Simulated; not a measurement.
Base system: a 16-atom supercell of KCl in the rock salt structure (space group Fm-3m, No. 225; a = 6.244 Å) at its relaxed geometry.

Level of theory: PBEsol, PAW, cutoff 420 eV, no spin-orbit coupling.

Base values:

| Item | Result |
|---|---|
| Pressure | 0.0 GPa |

One thing is altered: a neutral Cl on a K site (antisite), atoms relaxed at fixed cell, starting from a slightly rattled geometry. The defect cell is held to be a spin triplet (2.0 μB) in what follows.

Tabulated Pauling electronegativity and covalent radius: K 0.82, 2.03 Å; Cl 3.16, 1.02 Å.

Q: Predict the new largest displacement of a host atom from its site in the perfect cell.

A: The largest displacement of a host atom from its site in the perfect cell is 0.30 Å.

Q: What happens to the shift of the substituted atom off its lattice site?

A: The shift of the substituted atom off its lattice site comes out as 0.29 Å.

Q: Predict the new pressure.

A: The pressure is still 0.0 GPa.

These values belong to the triplet state. The closed-shell singlet, in which the extra Cl can bond to neighbouring Cl as in Cl₃⁻, was not tried; it may well lie lower and would have a different geometry. The cell is small, so the values are those of an ordered compound at a high defect concentration; dilute-limit values will differ. The defect cell is spin-polarised and ends with 2.0 μB.
